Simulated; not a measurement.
Start from TlBiS₂ (space group R-3m, No. 166).

```
CELL_PARAMETERS angstrom
      2.07859     1.20008     7.44473
     -2.07859     1.20008     7.44473
      0.00000    -2.40015     7.44473
ATOMIC_POSITIONS crystal
  Tl 0.50000 0.50000 0.50000
  Bi 0.00000 0.00000 0.00000
  S  0.26316 0.26316 0.26316
  S  0.73684 0.73684 0.73684
```

Cartesian axes are those of the cell as printed.

Computed with PBE, scalar-relativistic without spin-orbit coupling.

Modification: uniaxial strain ε_zz = +1.20 %, all other strain components held at zero; the atoms relax in the strained cell.

**Question.** Estimate the effect on the energy relative to the base.

**Answer.** The energy goes up by 0.7 meV/atom.

**Question.** How does this affect the stress?

**Answer.** The stress (xx, yy, zz, yz, xz, xy; compression positive) comes out as (-0.31, -0.31, -0.66, 0.00, 0.00, 0.00) GPa.

No phonon test of stability was made.
